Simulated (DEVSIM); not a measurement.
Structure: TiN/Al2O3/n-In0.53Ga0.47As capacitor, at 300 K.

Layer 1 from the left is Al2O3, thickness (nm) 23.0. Layer 2 from the left is In0.53Ga0.47As, thickness (nm) 2600, Nd (cm⁻³) 4.8e16.

Metal gate on the left, work function 4.7 eV. Fixed charge at the semiconductor interface -5.6e11 cm⁻² (in units of +e); interface traps 8.1e10 cm⁻² eV⁻¹, uniform in energy, neutral level at 0.5 of the gap above the valence band.

The device is made up for the run: typed textbook-type constants, with dimensions and the other settings drawn at random. Values at 300 K.

Al2O3: gap (eV) 6.8, affinity (eV) 1.35, permittivity 9. In0.53Ga0.47As: gap (eV) 0.74, affinity (eV) 4.51, permittivity 13.9, Nc (cm⁻³) 2.1e17, Nv (cm⁻³) 7.7e18.

Model (solved in DEVSIM): 1D Poisson equation in equilibrium, Boltzmann statistics, complete ionisation; no quantum confinement or tunnelling. Metal contacts follow the ideal Schottky-Mott rule: no Fermi-level pinning, no interface dipoles.

Task: What does the simulation give for the minimum of the low-frequency capacitance, the flat-band voltage?

Result: minimum of the low-frequency capacitance 0.0890 μF/cm²; flat-band voltage 0.42 V.
